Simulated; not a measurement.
```yaml
crystal:
  lattice:
    - [4.07496, 0.00000, 0.00000]
    - [-2.03748, 3.52902, 0.00000]
    - [0.00000, 0.00000, 31.87181]
  atoms:
    - { symbol: Cd, position: [0.00000, 0.00000, 0.00095] }
    - { symbol: S, position: [0.00000, 0.00000, 0.08076] }
    - { symbol: Cd, position: [0.33333, 0.66667, 0.11087] }
    - { symbol: S, position: [0.33333, 0.66667, 0.19061] }
    - { symbol: Cd, position: [0.66667, 0.33333, 0.22072] }
    - { symbol: S, position: [0.66667, 0.33333, 0.30048] }
    - { symbol: Cd, position: [0.00000, 0.00000, 0.33056] }
    - { symbol: S, position: [0.00000, 0.00000, 0.41043] }
    - { symbol: Hg, position: [0.33333, 0.66667, 0.44244] }
    - { symbol: S, position: [0.33333, 0.66667, 0.52245] }
    - { symbol: Hg, position: [0.66667, 0.33333, 0.55450] }
    - { symbol: S, position: [0.66667, 0.33333, 0.63455] }
    - { symbol: Hg, position: [0.00000, 0.00000, 0.66667] }
    - { symbol: S, position: [0.00000, 0.00000, 0.74669] }
    - { symbol: Hg, position: [0.33333, 0.66667, 0.77878] }
    - { symbol: S, position: [0.33333, 0.66667, 0.85883] }
    - { symbol: Hg, position: [0.66667, 0.33333, 0.89089] }
    - { symbol: S, position: [0.66667, 0.33333, 0.97108] }
```

These are PBE (plane waves to 420 eV, PAW) values and carry that method's errors. No spin–orbit coupling; with elements this heavy it can move edges by tenths of an eV. Its k-point mesh 9×9×1, Fermi–Dirac width 0.01 eV.

### Question
This cell holds two materials in layers. Name them, and give its gap.

### Answer
A (111) superlattice of 4 double layers of CdS and 5 of HgS (both in the zinc blende type), in-plane lattice that of Ge; the cell holds Cd4S9Hg5 (CdS and HgS held in this type, which need not be the stable form).
The strain of bulk CdS held on this lattice, in plane and along the normal is -2.76 %, then +2.34 %, the strain of bulk HgS held on this lattice, in plane and along the normal comes out as -3.82 %, then +3.37 % and the PBE gap of the superlattice over the mesh and listed points off it is under 0.05 eV. The slope of the mean potential energy in CdS is +1.1 MV/cm × e and the slope of the mean potential energy in HgS is -0.8 MV/cm × e.
